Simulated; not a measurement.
Start of a relaxation of CaF2-ML on MoTe2 (MoTe2 trigonal-prismatic (1H); facing F atop Te, held by symmetry; CaF2-ML a predicted or substrate-bound sheet, here free; layers strained to one cell):

```
CELL_PARAMETERS angstrom
      3.50361     0.00000     0.00000
     -1.75181     3.03422     0.00000
      0.00000     0.00000    26.62000
ATOMIC_POSITIONS crystal
  Te 0.66667 0.33333 0.33809
  Mo 0.33333 0.66667 0.40609
  Te 0.66667 0.33333 0.47408
  F  0.66667 0.33333 0.59053
  Ca 0.00000 0.00000 0.62622
  F  0.33333 0.66667 0.66191
```

Calculation: PBE+D3(BJ) (plane waves to 420 eV, PAW). Spin–orbit coupling is left out; the runs are not spin-polarised. Its k-point mesh 9×9×1, Fermi–Dirac width 0.01 eV. A dipole correction is on.

Held fixed: the whole cell; free forces relaxed under 0.012 eV/Å.

What does it relax into, and how much energy is released?

The energy falls by 0.060 eV, and the end has space group P3m1, which the start had and the run cannot lower; the largest move of an atom within the cell is 0.276 Å (F6).

```
CELL_PARAMETERS angstrom
      3.50361     0.00000     0.00000
     -1.75181     3.03422     0.00000
      0.00000     0.00000    26.62000
ATOMIC_POSITIONS crystal
  Te 0.66667 0.33333 0.32948
  Mo 0.33333 0.66667 0.39772
  Te 0.66667 0.33333 0.46598
  F  0.66667 0.33333 0.59703
  Ca 0.00000 0.00000 0.63445
  F  0.33333 0.66667 0.67227
```
